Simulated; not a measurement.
A structure of Y-slab on WS2 (a run towards one local minimum of the spacing) (WS2 trigonal-prismatic (1H); layers strained to one cell) off equilibrium:

```yaml
crystal:
  lattice:
    - [6.31872, 0.00000, 0.00000]
    - [-3.15936, 5.47217, 0.00000]
    - [0.00000, 0.00000, 32.47000]
  atoms:
    - { symbol: S, position: [0.33333, 0.16667, 0.27718] }
    - { symbol: S, position: [0.33333, 0.66667, 0.27718] }
    - { symbol: S, position: [0.83333, 0.16667, 0.27718] }
    - { symbol: S, position: [0.83333, 0.66667, 0.27718] }
    - { symbol: W, position: [0.16667, 0.33333, 0.32553] }
    - { symbol: W, position: [0.16667, 0.83333, 0.32553] }
    - { symbol: W, position: [0.66667, 0.33333, 0.32553] }
    - { symbol: W, position: [0.66667, 0.83333, 0.32553] }
    - { symbol: S, position: [0.33333, 0.16667, 0.37388] }
    - { symbol: S, position: [0.33333, 0.66667, 0.37388] }
    - { symbol: S, position: [0.83333, 0.16667, 0.37388] }
    - { symbol: S, position: [0.83333, 0.66667, 0.37388] }
    - { symbol: Y, position: [0.66667, 0.33333, 0.46320] }
    - { symbol: Y, position: [0.00000, 0.00000, 0.46320] }
    - { symbol: Y, position: [0.33333, 0.66667, 0.46320] }
    - { symbol: Y, position: [0.66667, 0.00000, 0.54974] }
    - { symbol: Y, position: [0.00000, 0.66667, 0.54974] }
    - { symbol: Y, position: [0.33333, 0.33333, 0.54974] }
    - { symbol: Y, position: [0.66667, 0.33333, 0.63628] }
    - { symbol: Y, position: [0.00000, 0.00000, 0.63628] }
    - { symbol: Y, position: [0.33333, 0.66667, 0.63628] }
    - { symbol: Y, position: [0.66667, 0.00000, 0.72282] }
    - { symbol: Y, position: [0.00000, 0.66667, 0.72282] }
    - { symbol: Y, position: [0.33333, 0.33333, 0.72282] }
```

Method: PBE+D3(BJ) (plane waves to 420 eV, PAW). No spin–orbit coupling. Its k-point mesh 6×6×1, Fermi–Dirac width 0.05 eV. A dipole correction is on.

Problem. What forces act on the atoms (eV/Å, in the order given)?

Solution. 
```tsv
atom	Fx	Fy	Fz
S1	0.006	0.005	-0.232
S2	0.000	0.000	-0.136
S3	-0.007	0.002	-0.232
S4	0.001	-0.007	-0.232
W5	-0.009	-0.064	-0.366
W6	-0.051	0.040	-0.366
W7	0.000	0.000	-0.299
W8	0.060	0.024	-0.366
S9	-0.087	-0.062	0.927
S10	0.000	0.000	0.851
S11	0.097	-0.045	0.927
S12	-0.010	0.106	0.927
Y13	0.000	0.000	-0.418
Y14	0.000	0.000	-0.270
Y15	0.000	0.000	-0.154
Y16	0.031	0.040	-0.235
Y17	-0.050	0.007	-0.235
Y18	0.019	-0.047	-0.235
Y19	0.000	0.000	0.188
Y20	0.000	0.000	0.207
Y21	0.000	0.000	0.166
Y22	0.004	0.004	-0.140
Y23	-0.005	0.001	-0.140
Y24	0.002	-0.005	-0.140
```
